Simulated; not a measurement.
Levels about the gap of amorphous Ge$_{28}$Se$_{28}$Sn$_{3}$ (59 atoms in a cell of 1491 Å³, 5.12 g/cm³; zone centre alone, so wide bands show as single levels with stretches between that a denser mesh fills), at the geometry that PBE-D3(BJ) relaxed, where it gives 0.1 GPa on a denser mesh. The participation number counts the atoms over which a state spreads; weights are charges in smoothed Voronoi cells. The levels come from a single point, so bond lengths are those of that geometry. Method of the levels: PBE-D3(BJ), scalar-relativistic without spin-orbit coupling, PAW (unnamed code default set, large-core Se). Sampling: the zone centre alone; Fermi-Dirac width 0.05 eV; no spin polarisation. The 0.35 eV between the highest filled and the lowest empty level is a value of this cell at the zone centre alone.

The cell was made by melting and quenching with the CHGNet potential and then relaxed with DFT. The hot cell started wider than the set density and was brought back towards it in steps. It is the lowest in DFT energy of 3 quenches. It is a model cell: composition and starting density were chosen by hand, and all elements were melted together. The geometry includes D3(BJ) dispersion. Its density started from a set value of 5.06 and ended at 5.12 g/cm³. The simulated quench (nominally 60 K/ps over its main leg) is rapid and tends to freeze in more defects than a deposited or slowly cooled glass has. One small periodic cell is one sample of the glass; other quenches scatter about these values. Volume and shape were free in the relaxation. On a 2×2×2 Γ-centred mesh force components of up to 0.18 eV/Å stay, since the relaxation ran on one k-point at (1/4, 1/4, 1/4).

```json
[
 {"E - E(highest filled), eV": "-0.52", "filling": "filled", "participation number": "31.9", "largest on": "Se, 2 neighbours", "weight Ge": "0.41", "weight Se": "0.57", "weight Sn": "0.02"},
 {"E - E(highest filled), eV": "-0.45", "filling": "filled", "participation number": "34.9", "largest on": "Se, 3 neighbours", "weight Ge": "0.39", "weight Se": "0.58", "weight Sn": "0.03"},
 {"E - E(highest filled), eV": "-0.40", "filling": "filled", "participation number": "25.4", "largest on": "Se, 2 neighbours", "weight Ge": "0.41", "weight Se": "0.55", "weight Sn": "0.04"},
 {"E - E(highest filled), eV": "-0.27", "filling": "filled", "participation number": "32.5", "largest on": "Se, 3 neighbours", "weight Ge": "0.38", "weight Se": "0.59", "weight Sn": "0.02"},
 {"E - E(highest filled), eV": "-0.21", "filling": "filled", "participation number": "29.3", "largest on": "Ge, 3 neighbours", "weight Ge": "0.46", "weight Se": "0.51", "weight Sn": "0.03"},
 {"E - E(highest filled), eV": "-0.05", "filling": "filled", "participation number": "25.6", "largest on": "Se, 2 neighbours", "weight Ge": "0.42", "weight Se": "0.56", "weight Sn": "0.02"},
 {"E - E(highest filled), eV": "0.00", "filling": "filled", "participation number": "17.7", "largest on": "Se, 3 neighbours", "weight Ge": "0.37", "weight Se": "0.60", "weight Sn": "0.03"},
 {"E - E(highest filled), eV": "0.35", "filling": "empty", "participation number": "21.5", "largest on": "Ge, 4 neighbours", "weight Ge": "0.53", "weight Se": "0.43", "weight Sn": "0.05"},
 {"E - E(highest filled), eV": "0.63", "filling": "empty", "participation number": "23.0", "largest on": "Ge, 3 neighbours", "weight Ge": "0.57", "weight Se": "0.39", "weight Sn": "0.04"},
 {"E - E(highest filled), eV": "0.70", "filling": "empty", "participation number": "34.3", "largest on": "Sn, 3 neighbours", "weight Ge": "0.49", "weight Se": "0.37", "weight Sn": "0.13"},
 {"E - E(highest filled), eV": "0.84", "filling": "empty", "participation number": "38.2", "largest on": "Ge, 4 neighbours", "weight Ge": "0.56", "weight Se": "0.39", "weight Sn": "0.05"},
 {"E - E(highest filled), eV": "0.89", "filling": "empty", "participation number": "38.8", "largest on": "Ge, 4 neighbours", "weight Ge": "0.61", "weight Se": "0.33", "weight Sn": "0.06"},
 {"E - E(highest filled), eV": "1.02", "filling": "empty", "participation number": "44.2", "largest on": "Ge, 3 neighbours", "weight Ge": "0.52", "weight Se": "0.40", "weight Sn": "0.08"},
 {"E - E(highest filled), eV": "1.19", "filling": "empty", "participation number": "37.6", "largest on": "Ge, 3 neighbours", "weight Ge": "0.60", "weight Se": "0.37", "weight Sn": "0.03"}
]
```

Most localised among these is the filled level at +0.00 eV, with its largest weight on a Se atom, which has 3 neighbours (Ge 2.50 Å, Ge 2.64 Å, Ge 2.71 Å).
